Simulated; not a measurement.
**TiO2, response to strain**

Start from TiO2 in the anatase structure (space group I4_1/amd, No. 141; a = 3.798 Å, c = 9.704 Å). Axes: x, y, z lie along a, b, c of the conventional cell.

Strains are applied to the cell and any free atomic positions relax; under biaxial strain the out-of-plane vector relaxes too.

Levels (PAW, earlier PAW set): PBE (420 eV, without spin-orbit coupling); PBEsol (420 eV, no spin-orbit coupling).

The base cell above is that of PBE; each level relaxes its own structures.

```json
[
 {"case": "biaxial strain −4.24 %, plane normal [001], relaxed out of plane", "shift of the gap caused by the change, PBE": "+0.39 eV", "shift of the gap caused by the change, PBEsol": "+0.43 eV"},
 {"case": "biaxial strain −3.66 %, plane normal [001], relaxed out of plane", "shift of the gap caused by the change, PBE": "+0.35 eV", "shift of the gap caused by the change, PBEsol": "+0.40 eV"},
 {"case": "biaxial strain +0.75 %, plane normal [001], relaxed out of plane", "shift of the gap caused by the change, PBE": "-0.07 eV", "shift of the gap caused by the change, PBEsol": "-0.07 eV"},
 {"case": "isotropic strain −5.69 %", "shift of the gap caused by the change, PBE": "+0.18 eV", "shift of the gap caused by the change, PBEsol": "+0.13 eV"},
 {"case": "isotropic strain +0.20 %", "shift of the gap caused by the change, PBE": "-0.01 eV", "shift of the gap caused by the change, PBEsol": "-0.01 eV"},
 {"case": "uniaxial strain ε_zz = +5.33 %", "shift of the gap caused by the change, PBE": "+0.09 eV", "shift of the gap caused by the change, PBEsol": "+0.13 eV"},
 {"case": "tensor shear ε_xy = −3.20 %", "shift of the gap caused by the change, PBE": "-0.04 eV", "shift of the gap caused by the change, PBEsol": "-0.04 eV"},
 {"case": "tensor shear ε_xz = +3.65 %", "shift of the gap caused by the change, PBE": "+0.02 eV", "shift of the gap caused by the change, PBEsol": "+0.02 eV"}
]
```

The two levels differ by at most about 0.05 eV. Near ties aside, they put the cases in the same order.

No phonon test of stability was made. The final runs are not spin-polarised.
